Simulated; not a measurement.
Starting structure for a constructed model of the (111) surface of fcc Ag, a pseudomorphic layer of Sn in the other hollow (bottom of the slab: a bare face, its two planes held).

```yaml
crystal:
  lattice:
    - [2.93338, 0.00000, 0.00000]
    - [-1.46669, 2.54038, 0.00000]
    - [0.00000, 0.00000, 30.50000]
  atoms:
    - { symbol: Ag, position: [0.33333, 0.66667, 0.26388] }
    - { symbol: Ag, position: [0.66667, 0.33333, 0.34241] }
    - { symbol: Ag, position: [0.00000, 0.00000, 0.42094] }
    - { symbol: Ag, position: [0.33333, 0.66667, 0.49947] }
    - { symbol: Ag, position: [0.66667, 0.33333, 0.57799] }
    - { symbol: Ag, position: [0.00000, 0.00000, 0.65652] }
    - { symbol: Sn, position: [0.66667, 0.33333, 0.73612] }
```

These are PBE (plane waves to 420 eV, PAW) values and carry that method's errors.

Set-up: 7 atoms, 14.4 Å thick at the start with caps and adatoms; mesh 15x15x1; 0.1 eV smearing; dipole correction on; 2 atoms held, the rest relaxed; start symmetry kept, larger cells not searched; no spin, no spin-orbit, no U. Held atoms (counted from 1): 1, 2.

### Question
Which atoms move most when this structure relaxes, how far, and what energy is gained?

### Answer
the energy falls by 0.038 eV. In PBE it is, or lies within 0.01 eV a 1x1 cell of, the lowest of the 2 structures of its composition computed so far; subsurface sites and larger cells were not tried. Moves over a fifth of the largest (Å, atoms counted from 1):

| atom | Δx | Δy | Δz |
|---|---|---|---|
| Sn7 | 0.00 | 0.00 | 0.17 |

Path of the relaxation:

```
step  E − E_final (eV)  largest force component (eV/Å)
----  ----------------  ------------------------------
1                0.038                           0.489
2                0.007                           0.171
3                0.000                           0.015
4                0.000                           0.015
```
